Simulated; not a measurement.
# GaAs, alloy series

Base system: GaAs in the zinc blende structure (space group F-43m, No. 216; a = 5.6667 Å).

The other end (x = 1) is GaN in the zinc blende structure (space group F-43m, No. 216): 11.37 Å³/atom, gap 2.17 eV; this end may not be an ambient phase.

N replaces a fraction x of As; each row is one arrangement (x, atoms in the cell, starting space group or random), fully relaxed.

All numbers come from plane-wave PAW DFT at the r2SCAN level (unnamed code 500 eV), no spin-orbit coupling.

Notes on the quantities. mixing energy: to 0.01 eV only: unlike meshes or grids.

```tsv
variant	shortest interatomic distance	mixing energy	density
base	2.454 Å	–	5.28 g/cm³
x(N) = 0.25, 8 atoms, Pmm2	1.985 Å	+0.18 eV/atom	5.54 g/cm³
x(N) = 0.25, 8 atoms, P-4m2	2.122 Å	+0.222 eV/atom	5.54 g/cm³
x(N) = 0.5, 8 atoms, Pmn2_1	1.961 Å	+0.24 eV/atom	5.83 g/cm³
x(N) = 0.667, 6 atoms, P3m1	(withheld)	+0.35 eV/atom	5.87 g/cm³
x(N) = 0.75, 8 atoms, Cm	1.936 Å	+0.27 eV/atom	5.97 g/cm³
x(N) = 0.75, 8 atoms, P-43m	2.023 Å	+0.31 eV/atom	5.94 g/cm³
```

Problem. Estimate the withheld shortest interatomic distance from the other rows. It depends on the ordering as well as on x, so only an estimate is possible.

Solution. 
- x(N) = 0.667, 6 atoms, P3m1, shortest interatomic distance: 1.939 Å

These are small ordered cells, not random alloys; other orderings at the same x differ. No phonon test of stability was made. All final runs are without spin polarisation. This is not the structure that GaN has at room temperature and ambient pressure. The zero or small gap of Ga4As3N, Ga2AsN, Ga3AsN2 and Ga4AsN3 can change with the level of theory.
